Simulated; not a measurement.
Relaxation of the outer planes of the (101) (indexed on the two-atom tetragonal cell) surface of TiAl in its 1x1 cell (cut with top plane Al + Ti, bottom plane Al + Ti), outermost plane spacing 2.32 Å in the ideal cut.

Computed with PBE (plane waves to 420 eV, PAW).

Model: 24-atom slab, Al12Ti12, 25.5 Å thick at the start, 13x8x1 mesh, Fermi-Dirac 0.1 eV, dipole correction, all atoms relaxed; start symmetry kept, larger cells not searched; no spin, no spin-orbit, no U.

| plane | atoms | bulk spacing to the next (Å) | relaxed spacing (Å) | change (%) | rumpling (Å) |
|---|---|---|---|---|---|
| 1 | Ti + Al | 2.320 | 2.315 | -0.3 | 0.15 (Al outermost) |
| 2 | Ti + Al | 2.320 | 2.318 | -0.1 | 0.02 (Al outermost) |
